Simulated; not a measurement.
## CdSe: response to strain

The parent structure is CdSe in the zinc blende structure (space group F-43m, No. 216; a = 6.196 Å). Axes: x, y, z lie along the cube axes.

Strains are applied to the cell and any free atomic positions relax.

Level of theory: PBE (PAW, without spin-orbit coupling).

Candidates:
(a) tensor shear ε_xy = +1.71 %
(b) tensor shear ε_xy = +1.43 %
(c) tensor shear ε_xy = +0.57 %
(d) tensor shear ε_xy = +2.00 %
(e) tensor shear ε_xy = +1.14 %

Notes on the quantities. energy relative to the base: free energy F.

Problem. Order them by energy relative to the base, highest first.

Solution. (d) tensor shear ε_xy = +2.00 % (+3.2 meV/atom), (a) tensor shear ε_xy = +1.71 % (+2.4 meV/atom), (b) tensor shear ε_xy = +1.43 % (+1.7 meV/atom), (e) tensor shear ε_xy = +1.14 % (+1.0 meV/atom), (c) tensor shear ε_xy = +0.57 % (+0.3 meV/atom)

Stability against distortions was not tested.
